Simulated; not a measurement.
Cell of (ZnS)6/(ZnSe)6 zinc blende (001) superlattice on ZnS, with its geometry taken from a PBE run:

```yaml
crystal:
  lattice:
    - [3.84930, 0.00000, 0.00000]
    - [0.00000, 3.84930, 0.00000]
    - [0.00000, 0.00000, 34.47881]
  atoms:
    - { symbol: Zn, position: [0.00000, 0.00000, 0.00231] }
    - { symbol: S, position: [0.50000, 0.00000, 0.04182] }
    - { symbol: Zn, position: [0.50000, 0.50000, 0.08133] }
    - { symbol: S, position: [0.00000, 0.50000, 0.12079] }
    - { symbol: Zn, position: [0.00000, 0.00000, 0.16025] }
    - { symbol: S, position: [0.50000, 0.00000, 0.19972] }
    - { symbol: Zn, position: [0.50000, 0.50000, 0.23918] }
    - { symbol: S, position: [0.00000, 0.50000, 0.27865] }
    - { symbol: Zn, position: [0.00000, 0.00000, 0.31812] }
    - { symbol: S, position: [0.50000, 0.00000, 0.35758] }
    - { symbol: Zn, position: [0.50000, 0.50000, 0.39704] }
    - { symbol: S, position: [0.00000, 0.50000, 0.43655] }
    - { symbol: Zn, position: [0.00000, 0.00000, 0.47606] }
    - { symbol: Se, position: [0.50000, 0.00000, 0.51993] }
    - { symbol: Zn, position: [0.50000, 0.50000, 0.56372] }
    - { symbol: Se, position: [0.00000, 0.50000, 0.60758] }
    - { symbol: Zn, position: [0.00000, 0.00000, 0.65145] }
    - { symbol: Se, position: [0.50000, 0.00000, 0.69531] }
    - { symbol: Zn, position: [0.50000, 0.50000, 0.73918] }
    - { symbol: Se, position: [0.00000, 0.50000, 0.78305] }
    - { symbol: Zn, position: [0.00000, 0.00000, 0.82692] }
    - { symbol: Se, position: [0.50000, 0.00000, 0.87078] }
    - { symbol: Zn, position: [0.50000, 0.50000, 0.91464] }
    - { symbol: Se, position: [0.00000, 0.50000, 0.95844] }
```

All values below come from HSE06 (plane waves to 420 eV, PAW). Scalar-relativistic, without spin–orbit coupling. Its k-point mesh 5×5×1, Fermi–Dirac width 0.01 eV. HSE06 ran on meshes of its own (5×5×1); its edges and gaps are taken over the mesh and over extra points off it, mostly where PBE has its edges.

### Question
Give the plane-averaged electrostatic potential energy of an electron along the normal (the smooth PAW potential), about its mean over the cell. Its shape at the atoms and its step between the ZnS and ZnSe sides depend on the PAW set, so the step alone is not a band offset.

### Answer
```
z (Å) | V (eV)
    0.000 | # -1.11
    0.431 | ########## -0.43
    0.718 | ################## 0.20
    1.149 | ###### -0.70
    1.580 | ### -0.92
    1.868 | ########### -0.36
    2.299 | ################ 0.07
    2.730 |  -1.17
    3.017 | #### -0.89
    3.448 | ################## 0.19
    3.879 | ###### -0.72
    4.310 | ### -0.92
    4.597 | ########### -0.34
    5.028 | ################ 0.04
    5.459 |  -1.18
    5.746 | #### -0.87
    6.177 | ################## 0.19
    6.608 | ###### -0.73
    6.896 | ### -0.96
    7.327 | ########### -0.32
    7.758 | ################ 0.02
    8.045 | ### -0.92
    8.476 | #### -0.84
    8.907 | ################## 0.18
    9.194 | ########## -0.39
    9.625 | ### -0.96
   10.056 | ########### -0.30
   10.487 | ############### 0.00
   10.775 | ### -0.94
   11.206 | ##### -0.82
   11.637 | ################## 0.18
   11.924 | ########## -0.42
   12.355 | ### -0.96
   12.786 | ############ -0.28
   13.073 | ################## 0.19
   13.504 | ### -0.96
   13.935 | ##### -0.79
   14.223 | ################# 0.13
   14.653 | ########## -0.43
   15.084 | ### -0.96
   15.372 | ####### -0.64
   15.803 | ################## 0.20
   16.234 | ### -0.97
   16.521 | # -1.07
   16.952 | ###################### 0.52
   17.383 | ############################ 0.99
   17.814 | ############################## 1.12
   18.101 | ############################## 1.10
   18.532 | ############################ 0.95
   18.963 | ################### 0.28
   19.251 | #### -0.87
   19.682 | ####### -0.67
   20.113 | ######################### 0.77
   20.400 | ############################ 0.99
   20.831 | ############################## 1.11
   21.262 | ############################# 1.04
   21.549 | ############################ 0.97
   21.980 | #################### 0.32
   22.411 | # -1.12
   22.699 | ###### -0.70
   23.130 | ######################### 0.76
   23.561 | ############################# 1.01
   23.848 | ############################## 1.11
   24.279 | ############################# 1.04
   24.710 | ########################### 0.86
   25.141 | ############ -0.26
   25.428 | # -1.12
   25.859 | ############## -0.14
   26.290 | ########################### 0.88
   26.577 | ############################# 1.01
   27.008 | ############################## 1.13
   27.439 | ############################ 1.01
   27.727 | ########################### 0.86
   28.158 | ############ -0.23
   28.589 | # -1.09
   28.876 | ############# -0.18
   29.307 | ########################### 0.87
   29.738 | ############################# 1.05
   30.025 | ############################## 1.13
   30.456 | ############################ 1.01
   30.887 | ######################### 0.74
   31.318 | ##### -0.77
   31.606 | # -1.11
   32.037 | #################### 0.38
   32.468 | ############################ 0.97
   32.755 | ############################# 1.05
   33.186 | ############################## 1.11
   33.617 | ############################ 0.98
   33.904 | ######################### 0.75
   34.335 | ##### -0.76
```
